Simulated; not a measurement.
A periodic model of molten silicon oxynitride (Si$_{30}$N$_{34}$O$_{9}$): The frame is taken from the liquid, at a set temperature of 3300 K (mean kinetic temperature of the stretch 3361 K), run with the CHGNet potential and a short-range wall. O and N atoms were pushed apart under 1.9 Å during the dynamics, to hinder bonds among them. The volume is set by the preparation, not predicted. It is a model cell: composition and starting density were chosen by hand, and all elements were melted together. Levels lie close to the Fermi energy in this frame, and no moments were tried. The stretch lasted under a few ps.

```xyz
73
Lattice="9.4329 0.0000 0.0000 0.0000 9.4329 0.0000 0.0000 0.0000 9.4329" Properties=species:S:1:pos:R:3 pbc="T T T"
Si     4.5611     5.0866     3.2209
Si     1.6709     0.5934     7.6077
Si     9.2256     0.5583     2.0392
Si     3.2566     7.1572     6.6316
Si     1.5988     4.8176     3.4273
Si     6.5466     0.6365     5.3146
Si     3.2262     7.8799     2.6533
Si     1.0471     7.6522     0.1768
Si     1.9119     2.3099     0.1793
Si     6.3295     2.9592     8.0600
Si     6.5689     8.6885     1.1955
Si     8.9552     5.0324     4.2213
Si     8.5032     7.6266     6.1274
Si     0.4268     4.5150     0.8373
Si     8.8141     1.1657     5.1850
Si     1.2010     3.3113     6.2685
Si     2.7188     9.1264     4.7900
Si     5.8517     7.8354     7.4599
Si     5.5372     6.1141     5.5201
Si     3.5765     0.4135     0.8399
Si     8.3225     3.5817     7.0393
Si     6.5028     3.6885     5.2553
Si     6.2082     3.2693     1.1774
Si     5.7632     8.1434     3.6820
Si     8.2169     2.0677     1.1440
Si     7.3755     5.7676     1.8106
Si     2.8947     2.0428     3.1285
Si     0.2989     8.1232     3.6939
Si     8.0547     9.3526     8.5001
Si     1.1511     5.9962     7.7640
N      0.5282     9.3584     8.7354
N      1.9386     8.1735     3.6188
N      8.0584     4.1091     0.3707
N      7.8237     2.8232     8.8152
N      2.5053     5.4675     6.5280
N      0.5041     1.6835     1.0568
N      9.2762     8.2488     2.0863
N      7.9332     9.3165     6.6280
N      2.9726     1.1832     4.4987
N      0.6226     4.3880     7.4519
N      0.2944     7.1824     7.0476
N      6.3696     7.1541     2.3825
N      6.6333     4.1048     6.7268
N      6.2361     1.1585     7.7487
N      6.4445     0.1313     3.6226
N      2.8694     3.9099     2.9292
N      5.4642     0.0712     6.7554
N      0.8690     3.8684     4.6740
N      6.0088     4.7803     2.2222
N      3.4324     1.8783     1.3029
N      0.7479     6.0187     0.0902
N      2.7351     8.4536     1.1053
N      4.2609     7.9057     4.3760
N      2.2677     8.8251     6.3469
N      7.5751     6.4071     0.1916
N      4.9576     4.7659     4.8070
N      9.1086     6.6265     4.5815
N      8.0579     2.5984     5.6826
N      9.2768     5.0509     2.5561
N      7.7121     0.6743     0.6056
N      7.1499     7.7162     9.0083
N      3.0114     1.2376     8.6833
N      6.7906     6.9855     6.5723
N      1.4120     1.7426     6.4836
O      4.4112     7.3044     8.1574
O      4.9619     9.0965     0.7137
O      5.4548     1.7846     4.8713
O      0.0579     9.1792     4.9145
O      1.8285     3.8486     0.9313
O      9.0337     1.5415     3.3198
O      3.8006     6.1499     2.2685
O      5.3161     3.2833     9.1299
O      7.7524     4.0260     4.2721
```

These are PBE, scalar-relativistic without spin-orbit coupling (plane waves to 420 eV, PAW) values and carry that method's errors. Sampling: the zone centre alone; Fermi-Dirac width 0.1 eV; no spin polarisation. One k-point is coarse where levels lie close to the Fermi energy, as here: forces can move by some tenths of an eV/Å on a denser mesh.

Problem. What static pressure (without the ions' kinetic part) does the frame have on this sampling and cutoff?

Solution. 7.77 GPa

Problem. Give the DFT forces beside those of the CHGNet potential, and the mean absolute difference of the components.

Solution. 
```tsv
atom	Fx	Fy	Fz	Fx CHGNet	Fy CHGNet	Fz CHGNet
Si1	-1.57	-2.06	-4.21	-1.68	-1.89	-3.56
Si2	3.43	-3.14	0.29	2.74	-1.98	0.04
Si3	2.56	-6.78	1.21	1.25	-3.86	0.45
Si4	0.89	-1.42	1.27	-1.34	-0.98	1.37
Si5	2.20	0.17	0.85	-0.88	-0.03	0.79
Si6	-3.90	-0.04	1.54	-1.50	0.38	0.28
Si7	1.99	-4.41	-1.42	1.71	-3.92	-0.49
Si8	0.57	5.07	2.21	0.40	4.18	2.20
Si9	3.03	-1.08	3.19	1.52	-0.69	2.08
Si10	-1.78	-4.77	-4.96	0.28	-2.48	-4.39
Si11	-1.47	-1.47	-1.14	-1.51	-0.93	-0.06
Si12	0.25	-1.05	0.40	1.85	-1.33	0.52
Si13	-1.28	-0.50	-0.35	-1.00	-0.69	-0.36
Si14	-4.96	3.14	1.25	-3.51	1.94	1.38
Si15	0.66	1.29	0.52	0.64	1.68	-0.28
Si16	1.92	3.17	-1.86	0.78	2.53	-1.40
Si17	1.15	-4.29	1.64	0.69	-3.50	1.01
Si18	-4.61	4.25	5.41	-3.95	3.43	4.52
Si19	0.09	4.93	2.66	0.41	2.71	1.50
Si20	-0.11	-3.69	-5.58	-0.02	-2.62	-4.51
Si21	1.61	0.36	2.50	1.81	1.05	1.77
Si22	-3.45	-6.22	-7.66	-2.25	-4.79	-5.83
Si23	-0.84	2.38	1.80	-0.46	1.46	0.99
Si24	0.31	-3.93	-0.40	0.46	-2.94	-0.84
Si25	-2.24	10.07	-3.04	-0.27	6.40	-0.78
Si26	-1.96	2.69	-1.35	-0.79	0.96	-0.12
Si27	1.83	3.15	-2.25	1.15	2.68	-2.22
Si28	-0.35	-4.44	0.12	-0.71	-3.31	0.10
Si29	1.30	-0.55	-3.00	1.25	0.50	-1.92
Si30	0.39	-1.37	-2.93	0.83	-1.52	-2.25
N31	-1.74	-2.51	-0.16	-1.60	-2.30	-0.11
N32	-0.39	-0.35	1.39	0.16	-0.32	1.19
N33	1.85	-2.09	1.09	0.83	-1.07	0.07
N34	3.34	2.38	-1.20	2.60	1.89	-0.33
N35	0.83	4.09	1.98	1.08	3.84	1.88
N36	0.59	2.23	-0.58	0.61	2.00	-0.99
N37	-0.46	2.23	-1.44	-0.69	1.54	-1.81
N38	2.56	-0.62	-0.90	1.21	-0.11	-0.87
N39	0.44	5.45	-2.89	0.73	4.13	-2.95
N40	-4.33	-3.99	-0.05	-3.69	-2.75	0.47
N41	0.61	-0.72	2.41	0.08	-0.10	1.84
N42	0.85	2.93	-0.55	1.31	2.59	-0.59
N43	0.13	2.59	8.95	-0.23	1.50	7.19
N44	-0.40	-0.59	-0.29	-1.23	-2.65	-1.81
N45	3.04	1.22	0.24	2.74	0.92	0.03
N46	4.27	-2.12	1.94	4.03	-1.83	2.03
N47	1.75	1.07	1.44	2.02	2.63	3.05
N48	-1.01	1.28	0.30	-0.31	1.65	-0.02
N49	-0.62	-3.98	-1.30	-0.18	-2.67	-0.70
N50	-1.92	5.84	7.94	-1.72	5.11	7.19
N51	1.46	1.31	-1.04	1.19	0.58	-1.26
N52	-3.56	-2.64	-0.38	-3.41	-2.48	-0.29
N53	-1.83	0.68	-0.95	-2.02	0.74	-0.87
N54	2.23	-2.87	2.83	2.18	-2.93	2.88
N55	-0.13	0.63	-2.18	-0.15	1.59	-1.62
N56	1.62	-2.67	0.38	1.48	-1.69	0.71
N57	-1.79	4.50	1.10	-1.16	3.86	0.86
N58	2.15	-3.61	2.41	0.94	-3.73	1.90
N59	1.18	-0.27	-3.94	1.16	-0.12	-3.72
N60	-2.63	-6.65	2.37	-2.41	-6.21	0.81
N61	-0.88	1.97	2.77	-0.46	0.13	2.07
N62	-3.41	-0.94	-2.36	-2.85	-0.62	-1.34
N63	3.37	-4.94	-6.23	3.13	-4.20	-5.25
N64	-2.93	0.96	-0.93	-2.49	0.33	-0.48
O65	-0.68	0.11	-2.53	-0.15	0.10	-2.96
O66	5.20	-0.23	1.19	4.82	-0.21	0.63
O67	2.00	5.88	1.51	1.82	4.82	1.65
O68	0.78	-1.77	-1.27	0.38	-1.50	-0.62
O69	1.09	-2.03	-3.14	0.84	-1.88	-3.09
O70	-0.78	-0.16	1.72	-0.82	-0.13	2.67
O71	-1.73	3.40	1.02	-1.42	3.24	0.80
O72	-2.64	2.32	4.96	-2.78	1.96	3.99
O73	-3.15	3.21	-2.35	-3.49	1.90	-2.26
```
(forces in eV/Å)
Mean absolute difference 0.649 eV/Å against an r.m.s. DFT component of 2.80 eV/Å.
